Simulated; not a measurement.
DFT, PBE, Gaussian basis def2-SVP: benzene (c1ccccc1), 12 atoms. The geometry is a generated start, not checked to be a minimum at this level.

Input:
```yaml
crystal:
  periodic: [false, false, false]
  atoms:
    - { symbol: C, position_ang: [-1.24733, 0.62413, -0.01303] }
    - { symbol: C, position_ang: [-1.16428, -0.76767, 0.02604] }
    - { symbol: C, position_ang: [0.08305, -1.3918, 0.03907] }
    - { symbol: C, position_ang: [1.24733, -0.62413, 0.01303] }
    - { symbol: C, position_ang: [1.16428, 0.76767, -0.02604] }
    - { symbol: C, position_ang: [-0.08305, 1.3918, -0.03907] }
    - { symbol: H, position_ang: [-2.21914, 1.1104, -0.02317] }
    - { symbol: H, position_ang: [-2.07138, -1.36578, 0.04635] }
    - { symbol: H, position_ang: [0.14776, -2.47618, 0.06951] }
    - { symbol: H, position_ang: [2.21914, -1.1104, 0.02317] }
    - { symbol: H, position_ang: [2.07138, 1.36577, -0.04635] }
    - { symbol: H, position_ang: [-0.14776, 2.47618, -0.06951] }
basis:
  gaussian: { orbitals: def2-SVP }
hamiltonian:
  xc: pbe
output:
  forces: true
```

The program reports correlated or occupied orbitals a spin: 21×21, virtual orbitals a spin: 93×93.

Machine: one whole node, Arm Neoverse V2, 96 cores on 1 socket, no SMT, 1 L3 cache group.

Wall times, medians of two to five repeats, each run alone on the node (launch to exit). Unless noted, each process is bound to its own block of adjacent cores. The build: release build for Arm (Neoverse V2), one process with threads; another build can shift the numbers. Scratch files lie in a memory file system.

Measured:

```json
[
 {"cores": "1", "layout": "1 thread", "wall time": "3.20 s"},
 {"cores": "4", "layout": "4 threads", "wall time": "0.903 s"},
 {"cores": "16", "layout": "16 threads", "wall time": "0.367 s"},
 {"cores": "32", "layout": "32 threads", "wall time": "0.305 s"},
 {"cores": "64", "layout": "64 threads", "wall time": "0.313 s"}
]
```

Task: Take a serial part s and a parallel part w, T = s + w/p on p cores. What does the fit give for 8 threads and for 88 threads, and what is measured?

Result: A fit of relative deviations gives s = 0.231 s and w = 2.76 core-seconds; it misses the rows shown by at most 14 %.

| cores | layout | fit | measured | measured against fit |
|---|---|---|---|---|
| 8 | 8 threads | 0.576 s | 0.526 s | -9 % |
| 88 | 88 threads | 0.262 s | 0.349 s | +33 % |

Efficiency, counted from 1 core, stays above one half up to 16 cores and is 33 % at 32. The shortest time, 0.30 s, comes at 32 cores (64: level within 8 % or the scatter of repeats); at 88 the run, laid out as 88 threads, is slower again (0.35 s).
